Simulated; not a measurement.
**What uniaxial strain ε_zz = +2.00 % does to BP**

Take BP in the zinc blende structure (space group F-43m, No. 216; a = 4.5202 Å) as the base. Axes: x, y, z lie along the cube axes.

One thing is altered: uniaxial strain ε_zz = +2.00 %, all other strain components held at zero, atoms relaxed at fixed cell.

Method: PBEsol, PAW, 420 eV (scalar-relativistic without spin-orbit coupling). Settings: 13×13×13 k-points, 0.05 eV Fermi–Dirac smearing.

```tsv
quantity	base	changed	shift
volume per atom	11.54 Å³	11.78 Å³	+0.231 Å³
space group	F-43m (No. 216)	I-4m2 (No. 119)	–
energy relative to the base (free energy F)	0 meV/atom	+4.9 meV/atom	+4.9 meV/atom
pressure (mean of the normal stresses, compression positive)	-0.01 GPa	-3.24 GPa	-3.238 GPa
band gap	1.11 eV	1.01 eV	-0.106 eV
gap character	–	indirect, Γ → Γ–X (78 % along)	–
smallest direct gap	3.38 eV	3.25 eV	-0.13 eV
electron mass	1.3 mₑ along k, 0.22 mₑ across (off the special points)	1.2 mₑ along k, 0.22 mₑ across (off the special points)	–
valence-band top at Γ (three highest levels, from the VBM)	0.00, 0.00, 0.00 eV	0.00, 0.00, -0.20 eV	–
valley order (the lowest conduction-band minima on the path, energy above the VBM, named in the base's zone)	a point along ⟨100⟩, about 1.2 Å⁻¹ from Γ 1.11 eV	a point along [010], about 1.1 Å⁻¹ from Γ 1.01 eV; a point along [001], about 1.2 Å⁻¹ from Γ 1.24 eV	–
stress (xx, yy, zz, yz, xz, xy; compression positive)	–	(-1.47, -1.47, -6.79, 0.00, 0.00, 0.00) GPa	–
```

Final structure:

```xyz
2
Lattice="0.0000 2.2601 2.3053 2.2601 0.0000 2.3053 2.2601 2.2601 0.0000" Properties=species:S:1:pos:R:3 pbc="T T T"
B      0.0000     0.0000     0.0000
P      1.1300     1.1300     1.1526
```

Cost of the whole job for the changed cell (relaxation, final SCF and bands): very roughly 16 core-seconds.

Masses are band curvatures over ±0.01 Å⁻¹ around the edge. Along k means along the line from Γ to the band edge. No phonon test of stability was made. k-point labels follow each cell's own Brillouin zone.
